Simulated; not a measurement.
System: F vacancy in MgF2 (Pnnm) (charge state +1). The step: one F atom jumps into the vacancy from a nearby F site; the atom moves 2.69 Å along (0.47, -0.10, 0.47) of the unit cell; the moving atom starts with neighbours F at 2.55; Mg at 1.98, 2 Mg at 2.05 Å and ends with Mg at 1.98, Mg at 2.05, Mg at 2.09 Å. DFT values are from the program (plane-wave PAW, 420 eV unless said) in a cell of 72 host sites, spin-restricted, static, with no finite-size correction. The charge state is imposed; whether it is stable for some Fermi level was not computed. Forms of the defect that were not tried may lie lower. For the PBE band: the saddle point's order was not checked.

| Level | Forward barrier (eV) | Cost of the band or of the saddle's single point |
|---|---|---|
| CHGNet universal potential (has no charge state), its own band | 0.67 | - |
| PBE, the Γ point alone, band relaxed | 0.70 | very roughly 5 core-minutes |
| PBE, a 2×2×2 k-point mesh shifted by half a step, same geometries | 0.71 | about 110 core-seconds (a rough figure) |
| HSE06, Γ point alone, same geometries | 0.75 | around 3 core-minutes (rough) |

The program is a quantum-chemistry and plane-wave code.
